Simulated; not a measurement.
For ZrCl2 (R3m, No. 160), PBE (PAW) gives:

* **lattice constant a**: 3.413 Å
* **c axis length**: 22.458 Å

Question: What does r²SCAN-D4 (plane waves, PAW) give for the same quantities?

Answer: 
- lattice constant a: 3.397 Å (falls by 0.5 %)
- lattice parameter c: 19.692 Å (drops by 12 %)

Changes are worked out from the printed values.

Unless a cell is named, each level is at its own relaxed cell (PBE 25.18, r²SCAN-D4 21.86 Å³/atom).

The program's density-functional and Hartree–Fock values are scalar-relativistic unless marked +SOC, with PAW data made under PBE.
